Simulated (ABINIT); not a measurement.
**Worked example: self-consistent single point of Zr3S2 (R32, 5 atoms in the cell) in ABINIT**

Method: LDA (PW92), norm-conserving pseudopotentials (PseudoDojo nc-sr-04 LDA standard) (plane waves; ABINIT 10.0.3).

Input as run:

```
# Zr3S2, PseudoDojo nc-sr-04 LDA standard
pp_dirpath "./"
pseudos "Zr.upf, S.upf"
acell 9.1407960439 9.1407960439 9.1407960439
rprim
         0.6000577822    0.3464434810    0.7210461653
        -0.6000577822    0.3464434810    0.7210461653
         0.0000000000   -0.6928870852    0.7210461061
natom 5
ntypat 2
znucl 40 16
typat 1 1 1 2 2
xcart
        -1.9662967463   -0.0000002977    5.2316595000
         0.9831483731   -1.7028632314    5.2316594031
         0.9831483731    1.7028626360    5.2316595969
         0.0000000000   -0.0000001994    3.5048979654
         0.0000000000   -0.0000003960    6.9584210346
      Angstrom
ecut 35 Ha
occopt 3
tsmear 0.00367493
nband 31
kptopt 1
ngkpt 7 7 7
nshiftk 1
shiftk 0 0 0
nstep 60
tolvrs 1.0e-10
prtwf 0
prtden 0
prtvol 1
enunit 2
```

The program printed (abridged):

```
 Symmetries : space group R3 2 (#155); Bravais hR (rhombohedral)

 -outvars: echo values of preprocessed input variables --------
            acell      9.1407960439E+00  9.1407960439E+00  9.1407960439E+00 Bohr
             ecut      3.50000000E+01 Hartree
           enunit           2
              ixc       -1012
         kptrlatt        7    0    0      0    7    0      0    0    7
          kptrlen      6.39855723E+01
            natom           5
            nband          31
            ngfft          50      50      50
             nkpt          44
            nstep          60
             nsym           6
           ntypat           2
           occopt           3
            rprim      6.0005778220E-01  3.4644348100E-01  7.2104616530E-01
                      -6.0005778220E-01  3.4644348100E-01  7.2104616530E-01
                       0.0000000000E+00 -6.9288708520E-01  7.2104610610E-01
          spgroup         155
           tolvrs      1.00000000E-10
           tsmear      3.67493000E-03 Hartree
            typat      1  1  1  2  2
             xred      1.6128000073E-01  8.3872000370E-01  5.0000000213E-01
                       5.0000000221E-01  1.6128000073E-01  8.3872000362E-01
                       8.3872000370E-01  5.0000000221E-01  1.6128000065E-01
                       3.3497000149E-01  3.3497000149E-01  3.3497000141E-01
                       6.6503000294E-01  6.6503000294E-01  6.6503000286E-01
            znucl       40.00000   16.00000

== DATASET  1 ==================================================================

 Real(R)+Recip(G) space primitive vectors, cartesian coordinates (Bohr,Bohr^-1):
 R(1)=  5.4850058  3.1667692  6.5909359  G(1)=  0.0911576  0.0526299  0.0505745
 R(2)= -5.4850058  3.1667692  6.5909359  G(2)= -0.0911576  0.0526299  0.0505745
 R(3)=  0.0000000 -6.3335395  6.5909354  G(3)=  0.0000000 -0.1052597  0.0505745
 Unit cell volume ucvol=  6.8689742E+02 bohr^3
 Angles (23,13,12)=  7.37480722E+01  7.37480722E+01  7.37480722E+01 degrees

 getcut: wavevector=  0.0000  0.0000  0.0000  ngfft=  50  50  50
         ecut(hartree)=     35.000   => boxcut(ratio)=   2.05394

12 -1012 2 -1 1584                            pspcod,pspxc,lmax,lloc,mmax
     nproj     2     2     2

12 -1012 2 -1 1132                            pspcod,pspxc,lmax,lloc,mmax
     nproj     2     2     2

   3.54808328E+03                                ecore*ucvol(ha*bohr**3)

_setup2: Arith. and geom. avg. npw (full set) are    6794.685    6794.678

--- !BeginCycle
solver: {iscf: 7, nstep: 60, nline: 4, wfoptalg: 0, }
tolerances: {tolvrs: 1.00E-10, }
...

     iter   Etot(hartree)      deltaE(h)  residm     vres2
 ETOT  1  -174.26503380536    -1.743E+02 5.935E-02 1.528E+02
 ETOT  2  -174.38024536114    -1.152E-01 1.529E-02 6.147E+01
 ETOT  3  -174.39080900891    -1.056E-02 5.396E-03 2.209E-01
 ETOT  4  -174.39087270288    -6.369E-05 2.384E-03 1.823E-02
 ETOT  5  -174.39087592092    -3.218E-06 1.969E-03 2.967E-03
 ETOT  6  -174.39087650157    -5.806E-07 1.389E-03 3.324E-05
 ETOT  7  -174.39087652406    -2.249E-08 1.464E-03 2.351E-06
 ETOT  8  -174.39087652649    -2.430E-09 8.345E-04 4.777E-08
 ETOT  9  -174.39087652673    -2.373E-10 7.760E-04 6.400E-09
 ETOT 10  -174.39087652676    -2.854E-11 4.248E-04 1.684E-10
 ETOT 11  -174.39087652676    -5.002E-12 6.153E-04 1.914E-11

 At SCF step   11       vres2   =  1.91E-11 < tolvrs=  1.00E-10 =>converged.

 Cartesian components of stress tensor (hartree/bohr^3)
  sigma(1 1)=  2.42871048E-04  sigma(3 2)= -1.80654797E-12
  sigma(2 2)=  2.42871049E-04  sigma(3 1)=  0.00000000E+00
  sigma(3 3)=  2.73843501E-04  sigma(2 1)=  0.00000000E+00

 ----iterations are completed or convergence reached----

 reduced coordinates (array xred) for    5 atoms
       0.161280000725      0.838720003698      0.500000002133
       0.500000002212      0.161280000725      0.838720003619
       0.838720003698      0.500000002212      0.161280000646
       0.334970001488      0.334970001488      0.334970001408
       0.665030002936      0.665030002936      0.665030002857
 cartesian forces (eV/Angstrom) at end:
    1      0.16498178113872     0.00000000000000     0.00000000000000
    2     -0.08249089056936     0.14287841363427     0.00000000813754
    3     -0.08249089056936    -0.14287841363427    -0.00000000813754
    4     -0.00000000000000     0.00000000049808    -0.00874436022528
    5     -0.00000000000000    -0.00000000049808     0.00874436022528
 frms,max,avg= 7.3851153E-02 1.6498178E-01   0.000E+00  0.000E+00  0.000E+00 e/A
 length scales=  9.140796043900  9.140796043900  9.140796043900 bohr
              =  4.837100934802  4.837100934802  4.837100934802 angstroms
 Fermi (or HOMO) energy (hartree) =   0.35496   Average Vxc (hartree)=  -0.41732
 Eigenvalues (hartree) for nkpt=  44  k points:
 kpt#   1, nband= 31, wtk=  0.00292, kpt=  0.0000  0.0000  0.0000 (reduced coord)
  -1.44488   -1.44197   -1.44197   -0.64410   -0.64403   -0.64403   -0.64346   -0.64123
  -0.64123   -0.63828   -0.62907   -0.62907   -0.19198   -0.14711    0.13812    0.13812
   0.15005    0.20048    0.20696    0.20696    0.26015    0.28816    0.35916    0.35916
   0.38000    0.38000    0.42878    0.45473    0.45541    0.47521    0.47747
      occupation numbers for kpt#   1
   2.00000    2.00000    2.00000    2.00000    2.00000    2.00000    2.00000    2.00000
   2.00000    2.00000    2.00000    2.00000    2.00000    2.00000    2.00000    2.00000
   2.00000    2.00000    2.00000    2.00000    2.00000    2.00000    0.48304    0.48304
   0.00219    0.00219    0.00000    0.00000    0.00000    0.00000    0.00000
 prteigrs : prtvol=0 or 1, do not print more k-points.

 Fermi (or HOMO) energy (eV) =   9.65885   Average Vxc (eV)= -11.35586
 Eigenvalues (   eV  ) for nkpt=  44  k points:
 kpt#   1, nband= 31, wtk=  0.00292, kpt=  0.0000  0.0000  0.0000 (reduced coord)
 -39.31723  -39.23792  -39.23792  -17.52696  -17.52507  -17.52507  -17.50931  -17.44864
 -17.44864  -17.36856  -17.11794  -17.11794   -5.22409   -4.00297    3.75836    3.75836
   4.08315    5.45531    5.63154    5.63154    7.07906    7.84131    9.77329    9.77329
  10.34043   10.34043   11.66760   12.37385   12.39222   12.93104   12.99264
 prteigrs : prtvol=0 or 1, do not print more k-points.

--- !EnergyTerms
comment             : Components of total free energy in Hartree
kinetic             :  5.12153990624537E+01
hartree             :  2.58276952728559E+01
xc                  : -3.64030846213089E+01
Ewald energy        : -1.32230501171774E+02
psp_core            :  5.16537577676694E+00
local_psp           : -1.06653391853586E+02
non_local_psp       :  1.86913830959688E+01
internal            : -1.74387124438624E+02
'-kT*entropy'       : -3.75208813758886E-03
total_energy        : -1.74390876526762E+02
total_energy_eV     : -4.74541708285158E+03
band_energy         : -1.62323953018427E+01
...

-Cartesian components of stress tensor (GPa)         [Pressure= -7.4493E+00 GPa]
- sigma(1 1)=  7.14551173E+00  sigma(3 2)= -5.31504672E-08
- sigma(2 2)=  7.14551175E+00  sigma(3 1)=  0.00000000E+00
- sigma(3 3)=  8.05675259E+00  sigma(2 1)=  0.00000000E+00

 Calculation completed.
```

The run converged in 11 iterations.

The starting cell comes from a database of computed structures (which also holds hypothetical and non-ambient phases and stackings), without a prior relaxation at this level. With a pressure of about -7 GPa the cell is away from its equilibrium volume at this level.

Cost on one core of a shared machine: roughly 4 min.
